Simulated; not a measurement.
**Band offsets of LiBr against MgSe**

Offsets in eV, LiBr less MgSe, by the potential line-up in superlattices of n layers of MgSe and m of LiBr; lattices are PBE's; HSE06 edges stand on the PBE line-up; where a layer carries a field, the mean of both interfaces. Materials are held in the type named, stable or not.

Levels used, each named beside its values: PBE (plane waves to 420 eV, PAW); HSE06 (plane waves to 420 eV, PAW). Geometries and values that name no level are of the first. Scalar-relativistic, without spin–orbit coupling; PBE gaps are too small against experiment. HSE06 ran on meshes of its own (5×5×4, 5×4×5); its edges and gaps are taken over the mesh and over extra points off it, mostly where PBE has its edges.

```csv
type and plane,in-plane lattice,n/m,interfaces,ΔEv PBE,ΔEc PBE,ΔEv HSE06,ΔEc HSE06
(1) rock salt (001),BaO,6/6,plain,-1.64,+1.54,(withheld),+1.65
(2) rock salt (001),MgSe,6/6,plain,-1.57,+1.57,-1.84,+1.67
(3) rock salt (110),MgSe,7/7,plain,-1.59,+1.55,-1.86,+1.66
```

Task: Complete the blanks.

Result: 
- (1) rock salt (001), ΔEv HSE06: -1.90
